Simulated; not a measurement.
Consider TiSb in a hypothetical structure of flat, h-BN-like layers (space group P6_3/mmc, No. 194), not its known NiAs-type phase.

```
CELL_PARAMETERS angstrom
      4.75228     0.00000     0.00000
     -2.37614     4.11560     0.00000
      0.00000     0.00000     5.47034
ATOMIC_POSITIONS crystal
  Ti 0.66667 0.33333 0.25000
  Ti 0.33333 0.66667 0.75000
  Sb 0.66667 0.33333 0.75000
  Sb 0.33333 0.66667 0.25000
```

Calculations: DFT with r2SCAN, PAW potentials and a 500 eV plane-wave cutoff, no spin-orbit coupling.

For the base:

| Item | Result |
|---|---|
| Volume per atom | 26.75 Å³ |

Now apply this change: Pd takes the place of Sb on all its sites, then cell and atoms are relaxed.

Question: Predict the new volume per atom.

Answer: The volume per atom falls by 6.04 Å³ to 20.71 Å³.

TiPd starts from the parent's structure and symmetry and keeps them; this cell is hypothetical too, not TiPd's known B2 or B19 phase, and stability was not tested. The base started as wurtzite (P6_3mc) and flattened to P6_3/mmc at this level. No spin polarisation for TiPd and TiSb.
